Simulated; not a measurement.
The reference is GeS in the GeS type structure (space group Pnma, No. 62; layered, stacked along the Cartesian x axis).

GeS is modelled in the orthorhombic space group Pnma (No. 62), Pearson symbol oP8. Lattice parameters: a = 10.661 Å, b = 3.681 Å, c = 4.356 Å, α = β = γ = 90.00°. Ge on 4c is coordinated by 3 S at 2.462 Å (trigonal pyramidal). S on 4c is coordinated by 3 Ge at 2.462 Å (trigonal pyramidal). (Neighbours: up to the widest gap in distance over summed covalent radii, below 1.35, at either atom.)

All numbers come from plane-wave PAW DFT at the PBE-D3(BJ) level (unnamed code 420 eV), scalar-relativistic without spin-orbit coupling.

For the base:

| Quantity | Result |
|---|---|
| Band gap | 1.24 eV |
| Shortest interatomic distance | 2.462 Å |

It is then changed as follows: the layers are restacked (one layer a cell, next layer shifted by [0, 1/2], start Ama2; a/√3 is a third of the long diagonal of a hexagonal layer's cell, and shifts in brackets are in units of the in-plane vectors) and relaxed.

Starting cell:

```yaml
crystal:
  lattice:
    - [-3.68123, 0.00000, 0.00000]
    - [0.00000, -4.35573, 0.00000]
    - [0.00000, 2.17787, 5.33046]
  atoms:
    - { symbol: Ge, position: [0.25000, 0.13494, 0.00000] }
    - { symbol: S, position: [0.75000, 0.53110, 0.05224] }
    - { symbol: S, position: [0.25000, 0.22974, 0.44953] }
    - { symbol: Ge, position: [0.75000, 0.88583, 0.50178] }
```

Task: How does this affect the band gap?

Result: The band gap falls by 0.662 eV to 0.57 eV.

Task: Predict the new gap character.

Result: The gap character (in this cell's own zone, which can be folded) amounts to indirect, Y–F₀ (87 % along) → Y.

Task: What happens to the energy relative to the base?

Result: The energy goes up by 24 meV/atom.

Task: Estimate the effect on the shortest interatomic distance.

Result: The shortest interatomic distance shrinks by 0.041 Å (2.462 Å → 2.421 Å).

Stability against distortions was not tested. The program warned that a D3 coordination switch lies within reach, so dispersion energies are less smooth here. Labels are those of the standard path for the cell's own space group.
